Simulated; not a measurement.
## rock-salt TaN (1 1 0) on zinc-blende InAs (1 1 0) (film strained to the substrate, faces as cut)

A periodic stack without vacuum, rock-salt TaN (1 1 0) on zinc-blende InAs (1 1 0) (film strained to the substrate, faces as cut): substrate slab As6In6, film N12Ta12, surface cells [[0, -1], [1, -1]] and [[1, 0], [1, 2]], film strained by -1.0 and -1.0 %, faces AsIn/AsIn and NTa/NTa as cut (like faces can put a slab off its formula).

The start was prepared with a machine-learned potential, and the result is one local minimum, with the in-plane cell held and forces under 0.04 eV/Å; the film can end far from its bulk form.

Method: PBE (plane waves to 420 eV, PAW). Scalar-relativistic, without spin–orbit coupling; the runs are not spin-polarised; PBE gaps are too small against experiment. Its k-point mesh 9×5×1, Fermi–Dirac width 0.05 eV.

The interface area is 27.1 Å². The period comes out as 23.67 Å, the gaps between the outermost planes at the two interfaces is 2.15 and 2.13 Å and the As–Ta contacts across the interfaces within 1.22 times the sum of covalent radii is 4, mean 2.59 Å. The In–Ta contacts across the interfaces within 1.22 times the sum of covalent radii is 4, mean 2.91 Å.

```
CELL_PARAMETERS angstrom
      4.37339     0.00041    -0.06949
      4.37416     6.18552     0.01633
     -0.74901     1.36583    23.70665
ATOMIC_POSITIONS crystal
  As 0.63984 0.12324 0.03916
  As 0.48244 0.69910 0.14437
  As 0.51385 0.17237 0.23703
  As 0.57419 0.64454 0.32805
  As 0.60471 0.12395 0.41818
  As 0.60338 0.49040 0.52454
  In 0.72507 0.95865 0.14426
  In 0.34403 0.60508 0.04394
  In 0.82989 0.88964 0.32834
  In 0.76694 0.41836 0.23556
  In 0.96672 0.97717 0.51916
  In 0.84918 0.38125 0.42194
  N  0.91380 0.72337 0.61941
  N  0.43871 0.19505 0.61945
  N  0.70598 0.45410 0.68572
  N  0.21571 0.94045 0.67846
  N  0.47430 0.20174 0.75064
  N  0.98934 0.66167 0.74570
  N  0.27112 0.94910 0.81809
  N  0.78605 0.40791 0.81322
  N  0.04714 0.66918 0.88573
  N  0.55633 0.15602 0.87832
  N  0.82070 0.41589 0.94447
  N  0.34976 0.88683 0.94447
  Ta 0.21392 0.44419 0.67360
  Ta 0.71669 0.94374 0.68569
  Ta 0.44706 0.69695 0.61562
  Ta 0.90827 0.22757 0.61553
  Ta 0.80427 0.91215 0.81044
  Ta 0.25585 0.44142 0.81800
  Ta 0.00399 0.16870 0.74575
  Ta 0.45689 0.69771 0.75368
  Ta 0.35208 0.38263 0.94845
  Ta 0.81680 0.91481 0.94900
  Ta 0.54555 0.66657 0.87798
  Ta 0.04754 0.16645 0.89044
```
